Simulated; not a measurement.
**A computed series for hypothetical P6_3/mmc SnSe2: pressure series**

The parent structure is SnSe₂ in the 2H-MoS2 type structure (space group P6_3/mmc, No. 194; a = 3.770 Å, c = 11.292 Å; a hypothetical phase, not in the database extracts checked; its layers, stacked along the Cartesian z axis, have closed up in the relaxation to Se–Se contacts of 3.09 Å between them, so it is not a van der Waals layered crystal).

Cell and atoms are relaxed at each pressure.

Calculations: PBEsol-D3(BJ) (plane waves to 420 eV, PAW, spin-orbit coupling left out).

Candidates:
(a) pressure 5 GPa
(b) pressure 3 GPa
(c) pressure 0.3 GPa
(d) pressure 7.5 GPa

Base values:

```
Item       Value
---------  -----
c/a ratio  2.995
```

Order them by c/a ratio, highest first.

(d) pressure 7.5 GPa (3.038), (a) pressure 5 GPa (3.022), (b) pressure 3 GPa (3.011), (c) pressure 0.3 GPa (2.997)

Load acts through the strain it causes; cell and atoms are relaxed under it. Whether these cells are dynamically stable was not tested. Competing high-pressure phases were not computed. All final runs are without spin polarisation.

The program is a code for electronic structure.
